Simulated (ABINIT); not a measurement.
Worked example: self-consistent single point of BeO (P6_3mc, 12 atoms in the cell) in ABINIT.

Method: PBE, norm-conserving pseudopotentials (PseudoDojo nc-sr-05 PBE standard) (plane waves; ABINIT).

```xyz
12
Lattice="2.7172 0.0000 0.0000 -1.3586 2.3531 0.0000 0.0000 0.0000 13.3331" Properties=species:S:1:pos:R:3 pbc="T T T"
Be     0.0000     0.0000     0.0000
Be     0.0000     0.0000     6.6665
Be     1.3586     0.7844    11.1098
Be     0.0000     1.5688     4.4432
Be     1.3586     0.7844     2.2200
Be     0.0000     1.5688     8.8865
O      0.0000     0.0000    11.6611
O      0.0000     0.0000     4.9946
O      1.3586     0.7844     9.4378
O      0.0000     1.5688     2.7713
O      1.3586     0.7844     0.5533
O      0.0000     1.5688     7.2199
```

Reference input (self-consistent single point, DFT, PBE, plane waves, norm-conserving pseudopotentials (PseudoDojo nc-sr-05 PBE standard)): pseudos = [Be.upf, O.upf]; ecut = 1197 eV; occopt = 7; tsmear = 0.00499791 Ha; ngkpt = 7 7 1; nshiftk = 1; shiftk = 0 0 0; potentials = PseudoDojo nc-sr-05 PBE standard; nband = 39; kptopt = 1; nstep = 50; tolvrs = 1e-11. This run's input differs from it in these lines:

```diff
@@ -25,3 +25,3 @@
         -0.0000002109    2.9645302680   13.6435480379
-ecut 1197 eV
+ecut 599 eV
 occopt 7
```

Log, with long lists cut:

```
--- !BeginCycle
solver: {iscf: 7, nstep: 50, nline: 4, wfoptalg: 0, }
tolerances: {tolvrs: 1.00E-11, }
...

     iter   Etot(hartree)      deltaE(h)  residm     vres2
 ETOT  1  -182.41307811376    -1.824E+02 9.307E-02 3.605E+02
 ETOT  2  -182.57752082558    -1.644E-01 8.144E-03 2.908E+02
 ETOT  3  -182.80997417216    -2.325E-01 5.335E-03 1.609E+00
 ETOT  4  -182.81127274940    -1.299E-03 1.857E-03 1.765E-02
 ETOT  5  -182.81127430464    -1.555E-06 1.379E-03 1.975E-03
 ETOT  6  -182.81127435883    -5.419E-08 3.731E-04 2.034E-03
 ETOT  7  -182.81127469704    -3.382E-07 4.427E-04 1.352E-04
 ETOT  8  -182.81127470291    -5.866E-09 1.039E-04 2.172E-05
 ETOT  9  -182.81127470434    -1.434E-09 1.401E-04 3.336E-07
 ETOT 10  -182.81127470436    -2.268E-11 3.389E-05 4.509E-09
 ETOT 11  -182.81127470437    -1.990E-12 4.989E-05 9.657E-10
 ETOT 12  -182.81127470437    -1.620E-12 2.501E-05 5.686E-11
 ETOT 13  -182.81127470437     2.927E-12 2.297E-05 8.366E-12
 At SCF step   13       vres2   =  8.37E-12 < tolvrs=  1.00E-11 =>converged.

 Cartesian components of stress tensor (hartree/bohr^3)
  sigma(1 1)=  6.21511093E-03  sigma(3 2)=  0.00000000E+00
  sigma(2 2)=  6.21511093E-03  sigma(3 1)=  0.00000000E+00
  sigma(3 3)=  6.20361394E-03  sigma(2 1)= -8.25108919E-14

 ----iterations are completed or convergence reached----

 reduced coordinates (array xred) for   12 atoms
       0.000000000000      0.000000000000      0.000000000000
       0.000000000000      0.000000000000      0.500000000000
       0.666666666667      0.333333333333      0.833250000001
       0.333333333333      0.666666666667      0.333250000001
       0.666666666667      0.333333333333      0.166499999999
       0.333333333333      0.666666666667      0.666499999999
   [... lines left out ...]
 Fermi (or HOMO) energy (hartree) =   0.16609   Average Vxc (hartree)=  -0.42182
 Fermi (or HOMO) energy (eV) =   4.51967   Average Vxc (eV)= -11.47819
   [... lines left out ...]
total_energy        : -1.82811274704365E+02
total_energy_eV     : -4.97454776991639E+03
band_energy         : -4.62029543613060E+01
...

-Cartesian components of stress tensor (GPa)         [Pressure= -1.8274E+02 GPa]
- sigma(1 1)=  1.82854846E+02  sigma(3 2)=  0.00000000E+00
- sigma(2 2)=  1.82854846E+02  sigma(3 1)=  0.00000000E+00
- sigma(3 3)=  1.82516593E+02  sigma(2 1)= -2.42755384E-09

 Calculation completed.
```

The run converged in 13 iterations. Against the reference run the free energy goes up by 1.98 eV/atom, the pressure goes from -3.21 to -182.7 GPa, the largest force goes from 0.080 to 0.059 eV/Å and the gap on the mesh goes from 7.324 to 7.259 eV.

The starting cell was generated: these elements placed on a structure prototype, without a prior relaxation; it need not be a known phase or ordering of this composition. At the lowered cutoff the pressure carries the error of an incomplete plane-wave basis.

Cost on one core of a shared machine: roughly 60 s.
